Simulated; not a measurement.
Levels about the gap of amorphous Hf₂₇O₅₄ (81 atoms in a cell of 1084 Å³, 8.70 g/cm³; zone centre alone, so wide bands show as single levels with stretches between that a denser mesh fills), at the geometry that PBE relaxed, where it gives -3.6 GPa on a denser mesh. The participation number counts the atoms over which a state spreads; weights are charges in smoothed Voronoi cells. The levels come from a single point, so bond lengths are those of that geometry. Method of the levels: PBE, scalar-relativistic without spin-orbit coupling. Sampling: the zone centre alone; Fermi-Dirac width 0.02 eV; no spin polarisation. At PBE the levels at the filled edge of the gap are localised (band-tail or defect states), and the nearest spread-out levels lie 4.0 eV apart at the zone centre.

It comes from a melt-quench run on a machine-learned potential (CHGNet), relaxed afterwards by DFT. O atoms were pushed apart under 1.9 Å during the dynamics, to hinder bonds among them. The hot cell started wider than the set density and was brought back towards it in steps. It is the lowest in DFT energy of 4 quenches. It is a model cell: composition and starting density were chosen by hand, and all elements were melted together. No dispersion term was used. Its density started from a set value of 8.70 and ended at 8.70 g/cm³. The simulated quench (nominally 240 K/ps over its main leg) is rapid and tends to freeze in more defects than a deposited or slowly cooled glass has. A cell of this size samples the disorder only roughly. The volume was held where the preparation left it and the shape relaxed, at a PBE pressure of -3.6 GPa (tension). Stress components on the final sampling reach 4.7 GPa. Cycles of charging lowered its energy after that relaxation.

```json
[
 {"E - E(highest filled), eV": "-0.55", "filling": "filled", "participation number": "21.6", "largest on": "O, 2 neighbours", "weight O": "0.94", "weight Hf": "0.06"},
 {"E - E(highest filled), eV": "-0.45", "filling": "filled", "participation number": "12.0", "largest on": "O, 2 neighbours", "weight O": "0.95", "weight Hf": "0.05"},
 {"E - E(highest filled), eV": "-0.37", "filling": "filled", "participation number": "17.8", "largest on": "O, 2 neighbours", "weight O": "0.95", "weight Hf": "0.05"},
 {"E - E(highest filled), eV": "-0.35", "filling": "filled", "participation number": "9.0", "largest on": "O, 2 neighbours", "weight O": "0.95", "weight Hf": "0.05"},
 {"E - E(highest filled), eV": "-0.27", "filling": "filled", "participation number": "8.8", "largest on": "O, 3 neighbours", "weight O": "0.94", "weight Hf": "0.06"},
 {"E - E(highest filled), eV": "-0.06", "filling": "filled", "participation number": "6.3", "largest on": "O, 3 neighbours", "weight O": "0.95", "weight Hf": "0.05"},
 {"E - E(highest filled), eV": "0.00", "filling": "filled", "participation number": "4.8", "largest on": "O, 3 neighbours", "weight O": "0.95", "weight Hf": "0.05"},
 {"E - E(highest filled), eV": "3.65", "filling": "empty", "participation number": "13.6", "largest on": "Hf, 7 neighbours", "weight O": "0.38", "weight Hf": "0.62"},
 {"E - E(highest filled), eV": "3.81", "filling": "empty", "participation number": "32.3", "largest on": "Hf, 7 neighbours", "weight O": "0.47", "weight Hf": "0.53"},
 {"E - E(highest filled), eV": "3.91", "filling": "empty", "participation number": "30.0", "largest on": "Hf, 6 neighbours", "weight O": "0.39", "weight Hf": "0.61"},
 {"E - E(highest filled), eV": "4.06", "filling": "empty", "participation number": "28.7", "largest on": "Hf, 6 neighbours", "weight O": "0.39", "weight Hf": "0.61"},
 {"E - E(highest filled), eV": "4.16", "filling": "empty", "participation number": "32.4", "largest on": "Hf, 7 neighbours", "weight O": "0.37", "weight Hf": "0.63"},
 {"E - E(highest filled), eV": "4.17", "filling": "empty", "participation number": "40.4", "largest on": "Hf, 6 neighbours", "weight O": "0.42", "weight Hf": "0.58"},
 {"E - E(highest filled), eV": "4.21", "filling": "empty", "participation number": "32.7", "largest on": "Hf, 6 neighbours", "weight O": "0.36", "weight Hf": "0.64"}
]
```

Most localised among these is the filled level at +0.00 eV, on a O atom, which has 3 neighbours (Hf 2.15 Å, Hf 2.16 Å, Hf 2.16 Å).
